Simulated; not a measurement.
# Short convergence ladders for TaS2 (R3m, 3 atoms in the cell)

```
TaS2
1.0
    1.66047     0.95867     6.29677
   -1.66047     0.95867     6.29677
    0.00000    -1.91735     6.29677
Ta S
1 2
Cartesian
  0.00000   0.00000  15.79036
  0.00000   0.00000   7.89987
  0.00000   0.00000  10.98579
```

Base method: LDA (PW92), default PAW files made with PBE (plane waves).

Base settings: basis.ecutwfc = 420 eV; kpoints.mp_grid.grid = 12 12 12; hamiltonian.xc = lda; hamiltonian.pseudopotentials = {kind: paw} (the program's default PAW files); scf.occupations.method = gaussian; scf.occupations.width = 0.1 eV.

The count of work is k-points × plane waves × bands × iterations; it is no time. 

**The width of Fermi-Dirac smearing**

In this ladder: kpoints.mp_grid.grid = 20 20 20; scf.occupations.method = fermi_dirac.

Narrow widths need finer meshes than wide ones, so the last steps can hold mesh noise.

Only quantities that move along the ladder and can be compared are tabulated; pressure and forces are left out, as mesh noise rules them at narrow widths.

| scf.occupations.width | free energy less the last step's (meV/atom) | energy extrapolated to zero width less the last step's (meV/atom) |
|---|---|---|
| 1 eV | -698.70 | 43.51 |
| 0.5 eV | -185.98 | -28.97 |
| 0.3 eV | -78.27 | -15.02 |
| 0.2 eV | -38.55 | -6.81 |
| 0.1 eV | -9.13 | -0.95 |
| 0.05 eV | 0.00 | 0.00 |

Widest scf.occupations.width that holds the energy extrapolated to zero width within 2 meV/atom of the last step, with all finer ones: 0.1 eV; the step before is off by 6.8 meV/atom.

Widest scf.occupations.width that holds the free energy within 5 meV/atom: not settled: the last two steps still differ by 9.1 meV/atom, over half the tolerance, so the ladder does not show it.

The extrapolation to zero width removes most of the smearing's effect on the energy.

**The width of Methfessel-Paxton smearing**

In this ladder: kpoints.mp_grid.grid = 20 20 20; scf.occupations.method = methfessel_paxton.

Narrow widths need finer meshes than wide ones, so the last steps can hold mesh noise.

Only quantities that move along the ladder and can be compared are tabulated; pressure and forces are left out, as mesh noise rules them at narrow widths.

| scf.occupations.width | free energy less the last step's (meV/atom) |
|---|---|
| 1 eV | -20.44 |
| 0.5 eV | -6.22 |
| 0.3 eV | -1.13 |
| 0.2 eV | -0.03 |
| 0.1 eV | 0.15 |
| 0.05 eV | 0.00 |

Widest scf.occupations.width that holds the free energy within 1 meV/atom of the last step, with all finer ones: 0.2 eV; the step before is off by 1.1 meV/atom.

**The mesh under tetrahedron occupations**

In this ladder: scf.occupations.method = tetrahedron; scf.occupations.width = default.

Only quantities that move along the ladder and can be compared are tabulated.

```csv
kpoints.mp_grid.grid,free energy less the last step's (meV/atom),largest difference of a force vector from the last step's (eV/Å),count of work / last
5 5 5,-4.34,0.058,0.010
6 6 6,1.06,0.029,0.017
7 7 7,-2.00,0.012,0.024
9 9 9,-1.95,0.010,0.046
11 11 11,-0.48,0.010,0.080
14 14 14,0.25,0.002,0.16
17 17 17,-0.10,0.004,0.27
22 22 22,-0.06,0.001,0.56
27 27 27,0.00,0.000,1.0
```

Coarsest kpoints.mp_grid.grid that holds the forces within 0.005 eV/Å of the last step, with all finer ones: 14 14 14, at 0.16 of the last step's count of work; the step before is off by 0.010 eV/Å.

On the base run: the starting cell comes from a database of computed structures (which also holds hypothetical and non-ambient phases and stackings), without a prior relaxation at this level. Its lattice was rescaled by up to half a per cent. One atom was moved a little off its site on purpose. Spin polarisation is off; with an odd number of electrons in the cell that forces a metal, and a magnetic state may lie lower. In the base run, with a pressure of about -3 GPa the cell is away from its equilibrium volume at this level. In the base run, forces exceed 1 eV/Å. The program's pressure includes its estimate of the finite-basis (Pulay) stress.

Left out of this page: 4 runs of the series outside the window shown, repeating another row's setting, or not comparable.

Keys are those of the program.
